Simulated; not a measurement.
**H on the 1x1 (0001) surface of MoP (cut with top plane Mo), one in a 2x2 cell, started at the site 'bridge Mo-Mo (span 3.2 Å)'**

The numbers are results of PBE (plane waves to 420 eV, PAW), not measurements.

Set-up: 29 atoms, 9.4 Å thick at the start under the adsorbate (thin: gaps and levels are the slab's own); mesh 5x5x1; 0.1 eV smearing; dipole correction on; 12 atoms held, the rest relaxed; held to the start's symmetry, so lower structures may exist; no spin, no spin-orbit, no U, no dispersion correction. At the end it is bonded to 3 Mo. In PBE it is, or lies within 0.03 eV of, the lowest of the starts that converged.

```json
{
  "adsorption energy against ½ H2(g)": "-0.83 eV",
  "work_function_of_the_top_face": "4.21 eV",
  "change_of_the_work_function": "0.078 eV",
  "change_of_the_step_from_the_bottom_to_the_top_vacuum_level_against_the_clean_slab": "0.080 eV",
  "energy_released_by_relaxation": "0.29 eV",
  "height of the binding atom over the mean of the host atoms within 0.3 Å of the top one": "0.803 Å",
  "nearest_host_atoms_of_the_binding_atom": "Mo at 2.02 Å, Mo at 2.02 Å, Mo at 2.02 Å",
  "largest_move_of_a_host_atom": "0.03 Å",
  "note": "the adsorbate left its starting site by 0.9 Å",
  "cost": "about 11 core-minutes (a rough figure)"
}
```

A negative adsorption energy means that the adsorbate is more stable on the surface than in its reference.
